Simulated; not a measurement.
Take LiH in the rock salt structure (space group Fm-3m, No. 225; a = 4.007 Å) as the base. Axes: x, y, z lie along the cube axes.

All numbers come from PBE/PAW, no SOC.

Free-standing slabs (2 atom(s) a layer) normal to the z axis with 15 Å of vacuum; in-plane cell held at bulk.

One change was made to it. Results:

The gap character is indirect, M → Γ; the smallest direct gap decreases by 0.307 eV, from 2.98 eV to 2.68 eV; the excess energy per area of both faces (slab less bulk energy over the cell's area: twice a surface energy) is 0.64 J/m².

Task: Name the change that was made.
A. 5 layers
B. 7 layers
C. 3 layers

Result: B, 7 layers. For comparison, the smallest direct gap in the other runs: 3 layers gives 3.13 eV; 5 layers gives 2.81 eV.

The excess energy carries the mismatch between the slab's and the bulk's meshes. Whether these cells are dynamically stable was not tested. Labels are those of the standard path for the cell's own space group.
